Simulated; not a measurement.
Starting structure for the (20-21) surface of hcp Re in its 1x1 cell, outermost plane spacing 0.19 Å in the ideal cut.

```
CELL_PARAMETERS angstrom
      2.77572     0.00000     0.00000
     -1.38786     9.27885     0.00000
      0.00000     0.00000    27.00000
ATOMIC_POSITIONS crystal
  Re 0.54712 0.09424 0.30294
  Re 0.91932 0.83865 0.31010
  Re 0.78034 0.56068 0.34593
  Re 0.15254 0.30509 0.35310
  Re 0.01356 0.02712 0.38893
  Re 0.38576 0.77153 0.39609
  Re 0.24678 0.49356 0.43192
  Re 0.61899 0.23797 0.43909
  Re 0.48000 0.96001 0.47492
  Re 0.85221 0.70441 0.48209
  Re 0.71322 0.42645 0.51791
  Re 0.08543 0.17086 0.52508
  Re 0.94645 0.89289 0.56091
  Re 0.31865 0.63730 0.56808
  Re 0.17967 0.35933 0.60391
  Re 0.55187 0.10374 0.61107
  Re 0.41289 0.82578 0.64690
  Re 0.78509 0.57018 0.65407
  Re 0.64611 0.29222 0.68990
  Re 0.01831 0.03662 0.69706
```

Method: PBE (plane waves to 420 eV, PAW).

Set-up: 20 atoms, 10.6 Å thick at the start; mesh 14x4x1; 0.1 eV smearing; dipole correction on; all atoms relaxed; held to the part of the start's symmetry that mesh and held atoms allow; no spin, no spin-orbit, no U.

Problem. Which atoms move most when this structure relaxes, how far, and what energy is gained?

Solution. the energy falls by 0.52 eV. Moves over a fifth of the largest (Å, atoms counted from 1):

```
atom    Δx     Δy     Δz
----  ----  -----  -----
Re1   0.00  -0.05   0.15
Re20  0.00   0.05  -0.15
Re2   0.00   0.04   0.12
Re19  0.00  -0.04  -0.12
Re5   0.00  -0.05   0.01
Re16  0.00   0.05  -0.01
Re6   0.00   0.01   0.05
Re8   0.00   0.04  -0.03
Re13  0.00  -0.04   0.03
Re15  0.00  -0.01  -0.05
Re4   0.00   0.01  -0.04
Re9   0.00   0.00   0.04
Re12  0.00   0.00  -0.04
Re17  0.00  -0.01   0.04
Re7   0.00   0.02  -0.03
Re14  0.00  -0.02   0.03
```

Path of the relaxation:

| step | E − E_final (eV) | largest force component (eV/Å) |
|---|---|---|
| 1 | 0.516 | 1.586 |
| 2 | 0.337 | 2.264 |
| 3 | 0.023 | 0.254 |
| 4 | 0.005 | 0.096 |
| 5 | 0.004 | 0.106 |
| 6 | 0.000 | 0.014 |
| 7 | 0.000 | 0.014 |
